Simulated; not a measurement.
## AgBr under a change: 3 layers

The reference is AgBr in the rock salt structure (space group Fm-3m, No. 225; a = 5.8409 Å). Axes: x, y, z lie along the cube axes.

The change: a free-standing slab of 3 layers (6 atoms, 2 a layer) is cut normal to the z axis, with 15 Å of vacuum and the in-plane cell held at bulk.

Level of theory: PBE, PAW, cutoff 420 eV, no SOC. Settings: 8×8×1 k-points, 0.05 eV Fermi–Dirac smearing, for the changed cell.

The shortest interatomic distance falls by 0.085 Å, from 2.920 Å to 2.835 Å and the band gap rises by 0.235 eV (0.69 eV → 0.92 eV). The gap character comes out as indirect, X → Γ and the smallest direct gap drops by 0.163 eV (2.44 eV → 2.27 eV). The excess energy per area of both faces (slab less bulk energy over the cell's area: twice a surface energy) comes out as 0.24 J/m² and the thickness between the outermost nuclei comes out as 5.96 Å. The change of the spacing d12 from its bulk value of 2.920 Å is -0.4 %.

Final structure:

```xyz
6
Lattice="4.1301 0.0000 0.0000 0.0000 4.1301 0.0000 0.0000 0.0000 20.8409" Properties=species:S:1:pos:R:3 pbc="T T T"
Br     1.0325    -1.0325     7.4383
Ag     3.0976     1.0325     7.5855
Br     3.0976    -3.0976    10.4204
Ag     5.1626    -1.0325    10.4204
Br     5.1626    -5.1626    13.4025
Ag     7.2277    -3.0976    13.2554
```

Cost of the whole job for the changed cell (relaxation, final SCF and bands): very roughly 80 core-seconds.

The excess energy carries the mismatch between the slab's and the bulk's meshes. Whether these cells are dynamically stable was not tested. Labels are those of the standard path for the cell's own space group.
